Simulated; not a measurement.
# ZnInGaO4: element substitutions

Take ZnInGaO4 (space group R3m, No. 160; a = 3.356 Å, c = 26.114 Å (hexagonal axes)) as the base. This is an ordered model: Ga and Zn have separate sites here, while in the real crystal they share sites at random.

Each row replaces one element on all its sites; cell and atoms are relaxed.

Level of theory: plane-wave PAW DFT at the PBE level (unnamed code 420 eV), no SOC, earlier PAW set.

| variant | band gap | c/a ratio | density |
|---|---|---|---|
| base | 1.11 eV | 7.781 | 6.14 g/cm³ |
| Ga → Nb | zero | 7.919 | 6.07 g/cm³ |
| In → Te | zero | 7.208 | 5.86 g/cm³ |
| Ga → B | 0.78 eV | 5.892 | 5.33 g/cm³ |

Whether these cells are dynamically stable was not tested. As relaxed here, NbZnInO4, ZnGaTeO4 and ZnInBO4 are hypothetical phases, not in the database extracts checked. No Hubbard U is applied, and correlation can decide whether such a compound is a metal. The final runs are not spin-polarised. An odd electron count without spin: ZnGaTeO4. All four cells keep R3m symmetry, but ZnInBO4 changed shape markedly on relaxing: its boron ends with only two close oxygen neighbours, so it has left the parent's bonding, and a lower-symmetry structure may lie lower in energy.
